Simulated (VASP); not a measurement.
**LiCl: stress against strain**

LiCl (rock salt, Fm-3m, 16.211 Å³/atom and stress up to 0.02 GPa in the relaxed cell, cube axes along x, y and z) under an equal strain ε along x and y, with z held. PBEsol in VASP (plane waves, PAW), 600 eV, 10×10×10 Γ-centred mesh, Gaussian smearing 0.05 eV; ions are relaxed, or left where forces stay under 0.02 eV/Å, within the symmetry of each cell. Stress is positive for a compressed cell.

Here s stands for strain and y for stress xx.

| strain (%) | stress xx (GPa) |
|---|---|
| -3.00 | ? |
| -1.50 | 1.39 |
| -1.00 | 0.89 |
| -0.50 | 0.42 |
| 0.00 | -0.02 |
| 0.50 | -0.42 |
| 1.00 | -0.81 |
| 1.50 | -1.16 |

The 7 complete rows are fitted with a straight line, y against s. Means: s 0, y 0.041. About the means, the sum of products is -5.9450 and the sum of squares of s is 7.0000; the slope is their ratio. Least squares gives y = 0.041 - 0.8493·s. Residuals (row less fit): 0.075, 0.000, -0.046, -0.061, -0.036, -0.002, 0.073; standard error 0.060 (degrees of freedom: 5). The slope gives the elastic constants C11 + C12 = 85 ± 2 GPa (± standard error of the fit, which holds the terms cut off).

Q: Estimate the missing y (s = -3.00); what did the run itself give?

A: y = 0.041 - 0.8493 × (-3.0) = 2.589 GPa. The calculation gives 3.12 GPa, 0.531 GPa above the prediction (12.4 % of the range of y in the table). The row lies outside the fitted rows, so this is an extrapolation. From the scatter of the fitted rows alone, a prediction at this place has a standard error of 0.094 GPa, so the miss is 5.6 times that.

A polynomial of degree 2 through the 12 other runs of the series gives 3.08 there, so most of the miss is curvature that the fit leaves out. Rows are the converged runs of the series near zero and its far end, less any whose ions stayed unrelaxed beside relaxed ones; series whose fitted rows scatter by over a few per cent of the range, as at a crossing or softening among them, aren't shown in this form. Most that stay on the fit to the last digits aren't either.
